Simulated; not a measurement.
Relaxation of cell and atoms of Hf3N4 (I-43d, 14 atoms in the cell) at several settings

```
Hf3N4
1.0
   -3.29946     3.29946     3.29946
    3.29946    -3.29946     3.29946
    3.29946     3.29946    -3.29946
Hf N
6 8
Direct
  0.87500   0.25000   0.12500
  0.75000   0.37500   0.62500
  0.62500   0.75000   0.37500
  0.25000   0.12500   0.87500
  0.12500   0.87500   0.25000
  0.37500   0.62500   0.75000
  0.50000   0.00000   0.63366
  0.00000   0.13366   0.50000
  0.86634   0.86634   0.86634
  0.13366   0.50000   0.00000
  0.00000   0.63366   0.50000
  0.50000   0.00000   0.13366
  0.63366   0.50000   0.00000
  0.36634   0.36634   0.36634
```

Base: PBE, PAW files. Its settings: basis.ecutwfc = 30.9 Ry; kpoints.mp_grid.grid = 6 6 6; hamiltonian.xc = pbe; hamiltonian.pseudopotentials = {kind: paw} (the program's default PAW files); scf.occupations.method = fixed. Starting volume 10.26 Å³ per atom.

Each line gives the change from the base single point and the result:

- relax: default → cell and atoms; relax.cell.p_target: default → 10 GPa: pressure 10.00 GPa; final cell a = 5.753 Å, b = 5.753 Å, c = 5.753 Å, α = 109.47°, β = 109.47°, γ = 109.47°; final volume per atom 10.47 Å³; relaxation steps 8; free energy against the base single point -22.2 meV/atom.
- hamiltonian.xc: pbe → lda; relax: default → cell and atoms [DFT, LDA (PW92), plane waves, PAW files made with PBE]: pressure 0.03 GPa; largest force (vector length) 0.004 eV/Å; final cell a = b = c = 5.7128 Å, α = β = γ = 109.47°; final volume per atom 10.25 Å³; relaxation steps 5.

The starting cell comes from a database of computed structures (which also holds hypothetical and non-ambient phases and stackings), without a prior relaxation at this level. Its lattice was rescaled by a random factor within 2.5 % of one. The program's pressure includes its estimate of the finite-basis (Pulay) stress.

Left out of this page: 1 run of the series outside the window shown, repeating another row's setting, or not comparable.

Keys are those of the program.
